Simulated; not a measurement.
For Hf2Si (I4/mcm, No. 140, 6 atoms in the cell; start mp-9938), PBE (plane waves, PAW) gives:

| Property | Value |
|---|---|
| equilibrium lattice constant a | 6.583 Å |
| c axis length | 5.194 Å |
| formation enthalpy | -0.739 eV/atom |

Question: What does r²SCAN-D4 (plane waves, PAW) give for the same quantities?

Answer: 
- lattice constant a: 6.548 Å (shrinks by 0.5 %)
- lattice parameter c: 5.160 Å (shrinks by 0.7 %)
- formation enthalpy: -0.800 eV/atom (moves by -0.061 eV/atom)

Changes are worked out from the printed values.

Unless a cell is named, each level is at its own relaxed cell (PBE 18.76, r²SCAN-D4 18.44 Å³/atom).

Levels without +SOC leave out spin–orbit coupling, which shifts energies and cells of such heavy elements.

Caveats: the relaxation could not lower the start's symmetry, so the cell can be a saddle point above a distorted one (PBE, r²SCAN-D4). The program's density-functional and Hartree–Fock values are scalar-relativistic unless marked +SOC, with PAW data made under PBE.

A start named mp-… is a Materials Project structure, which need not be a measured phase.
